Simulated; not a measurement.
We look at the energy of the reaction as written. Reaction: 3 cell B → cell A + 3 Si (diamond). Negative: the products are lower in energy.

Cell A: a slab of composition Lu9Si51H3 built on Si (diamond, Fd-3m) (111), with 38 atoms on that crystal's sites, 63 atoms, hexagonal cell of 6.70 Å (38.9 Å²), symmetry P1 within 0.02 Å, 30.2 Å thick under 16 Å of vacuum, in-plane vectors held at the crystal's; planes from bottom to top: H3 | Si3 × 12 | Lu3 | Si5 | Lu3 | Si5 | Lu3 | Si5, its two faces unlike (dipole correction applied); foreign atoms: three times H bound to 1 Si at 1.50 Å; Lu bound to 9 Si at 2.87–3.15 Å; Lu bound to 9 Si at 2.87–3.13 Å; Lu bound to 9 Si at 2.87–3.12 Å; Lu bound to 10 Si at 2.89–3.29 Å; Lu bound to 10 Si at 2.91–3.23 Å and others; spin state with PBE: run without spin, k-point mesh 4×4×1.
```yaml
crystal:
  lattice:
    - [6.69934, 0.00000, 0.00000]
    - [3.34967, 5.80180, 0.00000]
    - [0.00000, 0.00000, 46.47681]
  atoms:
    - { symbol: H, position: [0.66647, 0.00008, 0.17430] }
    - { symbol: H, position: [0.99978, 0.33345, 0.17429] }
    - { symbol: H, position: [0.33315, 0.66674, 0.17429] }
    - { symbol: Si, position: [0.66645, 0.00009, 0.20668] }
    - { symbol: Si, position: [0.99979, 0.33343, 0.20667] }
    - { symbol: Si, position: [0.33313, 0.66676, 0.20667] }
    - { symbol: Si, position: [0.99981, 0.00009, 0.22306] }
    - { symbol: Si, position: [0.33311, 0.33344, 0.22306] }
    - { symbol: Si, position: [0.66645, 0.66675, 0.22306] }
    - { symbol: Si, position: [0.99979, 0.00009, 0.27395] }
    - { symbol: Si, position: [0.33311, 0.33341, 0.27395] }
    - { symbol: Si, position: [0.66645, 0.66674, 0.27395] }
    - { symbol: Si, position: [0.33315, 0.00008, 0.29095] }
    - { symbol: Si, position: [0.66645, 0.33338, 0.29094] }
    - { symbol: Si, position: [0.99976, 0.66678, 0.29094] }
    - { symbol: Si, position: [0.33317, 0.00009, 0.34189] }
    - { symbol: Si, position: [0.66647, 0.33332, 0.34188] }
    - { symbol: Si, position: [0.99974, 0.66682, 0.34188] }
    - { symbol: Si, position: [0.66648, 0.00006, 0.35890] }
    - { symbol: Si, position: [0.99977, 0.33343, 0.35884] }
    - { symbol: Si, position: [0.33314, 0.66674, 0.35884] }
    - { symbol: Si, position: [0.66648, 0.00004, 0.40988] }
    - { symbol: Si, position: [0.99977, 0.33341, 0.40979] }
    - { symbol: Si, position: [0.33315, 0.66670, 0.40979] }
    - { symbol: Si, position: [0.00005, 0.00006, 0.42677] }
    - { symbol: Si, position: [0.33289, 0.33361, 0.42677] }
    - { symbol: Si, position: [0.66646, 0.66649, 0.42679] }
    - { symbol: Si, position: [0.00011, 0.99992, 0.47776] }
    - { symbol: Si, position: [0.33286, 0.33351, 0.47775] }
    - { symbol: Si, position: [0.66647, 0.66633, 0.47777] }
    - { symbol: Si, position: [0.33385, 0.99996, 0.49447] }
    - { symbol: Si, position: [0.66641, 0.33255, 0.49445] }
    - { symbol: Si, position: [0.99914, 0.66727, 0.49445] }
    - { symbol: Si, position: [0.33622, 0.99957, 0.54510] }
    - { symbol: Si, position: [0.66677, 0.32991, 0.54507] }
    - { symbol: Si, position: [0.99701, 0.66951, 0.54507] }
    - { symbol: Si, position: [0.66695, 0.99971, 0.56620] }
    - { symbol: Si, position: [0.99978, 0.33305, 0.56417] }
    - { symbol: Si, position: [0.33323, 0.66636, 0.56420] }
    - { symbol: Lu, position: [0.31669, 0.00076, 0.60783] }
    - { symbol: Lu, position: [0.66760, 0.34794, 0.60783] }
    - { symbol: Lu, position: [0.01534, 0.65262, 0.60782] }
    - { symbol: Si, position: [0.94507, 0.00048, 0.64938] }
    - { symbol: Si, position: [0.99968, 0.33198, 0.65062] }
    - { symbol: Si, position: [0.38488, 0.28279, 0.64879] }
    - { symbol: Si, position: [0.33189, 0.66808, 0.65052] }
    - { symbol: Si, position: [0.66692, 0.71916, 0.64868] }
    - { symbol: Lu, position: [0.33592, 0.00039, 0.69219] }
    - { symbol: Lu, position: [0.65950, 0.34835, 0.69219] }
    - { symbol: Lu, position: [0.00665, 0.65169, 0.69198] }
    - { symbol: Si, position: [0.72180, 0.00014, 0.73469] }
    - { symbol: Si, position: [0.00050, 0.28036, 0.73610] }
    - { symbol: Si, position: [0.33512, 0.33330, 0.73501] }
    - { symbol: Si, position: [0.27968, 0.72043, 0.73563] }
    - { symbol: Si, position: [0.66669, 0.66808, 0.73481] }
    - { symbol: Lu, position: [0.34423, 0.00277, 0.77776] }
    - { symbol: Lu, position: [0.65832, 0.34277, 0.77762] }
    - { symbol: Lu, position: [0.99884, 0.65521, 0.77768] }
    - { symbol: Si, position: [0.66961, 0.99801, 0.82321] }
    - { symbol: Si, position: [0.00096, 0.02785, 0.81878] }
    - { symbol: Si, position: [0.30530, 0.33170, 0.82060] }
    - { symbol: Si, position: [0.33253, 0.66650, 0.82331] }
    - { symbol: Si, position: [0.69639, 0.63558, 0.82053] }
```

Cell B: a slab of composition Lu3Si18H built on Si (diamond, Fd-3m) (111), with 12 atoms on that crystal's sites, 22 atoms, hexagonal cell of 3.87 Å (13.0 Å²), symmetry P3m1 within 0.02 Å, 30.8 Å thick under 16 Å of vacuum, in-plane vectors held at the crystal's; planes from bottom to top: H | Si × 12 | Lu | Si2 | Lu | Si2 | Lu | Si × 2, its two faces unlike (dipole correction applied); foreign atoms: H bound to 1 Si at 1.50 Å; Lu bound to 10 Si at 2.85–3.03 Å; Lu bound to 12 Si at 2.88–3.14 Å; Lu bound to 12 Si at 2.86–3.52 Å; spin state with PBE: run without spin, k-point mesh 9×9×1.
```yaml
crystal:
  lattice:
    - [3.86787, 0.00000, 0.00000]
    - [1.93393, 3.34967, 0.00000]
    - [0.00000, 0.00000, 46.47681]
  atoms:
    - { symbol: H, position: [0.66667, 0.66667, 0.17361] }
    - { symbol: Si, position: [0.66667, 0.66667, 0.20599] }
    - { symbol: Si, position: [0.00000, 0.00000, 0.22237] }
    - { symbol: Si, position: [0.00000, 0.00000, 0.27327] }
    - { symbol: Si, position: [0.33333, 0.33333, 0.29027] }
    - { symbol: Si, position: [0.33333, 0.33333, 0.34122] }
    - { symbol: Si, position: [0.66667, 0.66667, 0.35820] }
    - { symbol: Si, position: [0.66667, 0.66667, 0.40917] }
    - { symbol: Si, position: [0.00000, 0.00000, 0.42614] }
    - { symbol: Si, position: [0.00000, 0.00000, 0.47714] }
    - { symbol: Si, position: [0.33333, 0.33333, 0.49393] }
    - { symbol: Si, position: [0.33333, 0.33333, 0.54464] }
    - { symbol: Si, position: [0.66667, 0.66667, 0.56467] }
    - { symbol: Lu, position: [0.33333, 0.33333, 0.60815] }
    - { symbol: Si, position: [0.66667, 0.66667, 0.65232] }
    - { symbol: Si, position: [0.00000, 0.00000, 0.64618] }
    - { symbol: Lu, position: [0.33333, 0.33333, 0.69185] }
    - { symbol: Si, position: [0.66667, 0.66667, 0.73932] }
    - { symbol: Si, position: [0.00000, 0.00000, 0.73104] }
    - { symbol: Lu, position: [0.33333, 0.33333, 0.77784] }
    - { symbol: Si, position: [0.66667, 0.66667, 0.83627] }
    - { symbol: Si, position: [0.00000, 0.00000, 0.81860] }
```

Reference: Si (diamond, Fd-3m), 2 atoms in the cell, the relaxed perfect crystal repeated, atoms not moved again, k-point mesh 9×9×9 on the run's own vectors.

Plane-wave PAW calculations with the program, its default PAW set, cutoff 420 eV, 500 eV for r2SCAN. The structures are at rest with PBE, within the held lattices; other levels are single points on them. HSE06 runs on coarser k-point meshes, mended by the PBE difference between the two meshes. Some cells are metallic or hold partly filled levels, where a hybrid on a coarse mesh is less sure. Neutral cells; Fermi-Dirac smearing of at most 0.05 eV in the solids, energies taken to zero width. The lattices are those relaxed with PBE or held as stated, so at other levels the solids can be strained, which adds to the spread. Larger cells are relaxed from a start prepared with the learned potential CHGNet, on a coarser mesh till forces fall under 0.03 eV/Å, which some starts already meet. A dispersion term (D3(BJ), or D4 for r2SCAN) was computed beside these levels and is taken off wherever the name lacks it. Nuclei at rest; no vibrational terms. The structures are the rest points that the relaxations reached, not proven lowest. The runs are scalar-relativistic, without spin-orbit coupling. No correction for cell size. The cells' k-point meshes differ in density, so the last digit is unsettled.

What is the computed value (PBE)?

-2.78 eV, for 3 cell B → cell A + 3 Si (diamond).

What do the other levels give, and how wide is the spread?


```tsv
Level	value (eV)	less PBE
r2SCAN	-2.60	0.18
HSE06	-2.83	-0.05
```

The levels shown span 0.23 eV, from HSE06 (-2.83) to r2SCAN (-2.60).
